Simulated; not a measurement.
Be2C (antifluorite type), cell Be64C32, started from the crystal [in the run: it stayed crystalline; mean temperature 307 K (target 300 K)]; MD at a mean temperature of 307 K and a mean pressure of 0.0 GPa, 5.0 ps sampled (in preparation the cell's shape was held), k-points: Γ only, no spin polarisation or spin-orbit coupling.

Prepared at the same level. Nuclei are classical, so zero-point motion is missing. On the run's last frame a denser k-mesh moved the forces by 0.032 eV/Å rms, the static pressure by -0.73 GPa and the free energy by -41 meV/atom, which is about how far such values are converged. Warnings of the run: stress scf threshold loose, symmetry auto disabled.

Q: Estimate the coordination of C (bonds up to Be-C 2.66 Å); first peak of g(Be-Be); Be-Be-Be angle; first peak of g(Be-C); Be-Be-C angle that PBE returns for this input.

A: 
- coordination of C (bonds up to Be-C 2.66 Å) = 8.00 (8-fold 100 %)
- first peak of g(Be-Be) = 2.17 Å, height 6.4
- Be-Be-Be angle = mean 107°, spread 34°, most frequent near 88°
- first peak of g(Be-C) = 1.87 Å, height 11.3
- Be-Be-C angle = mean 90°, spread 35°, most frequent near 56°
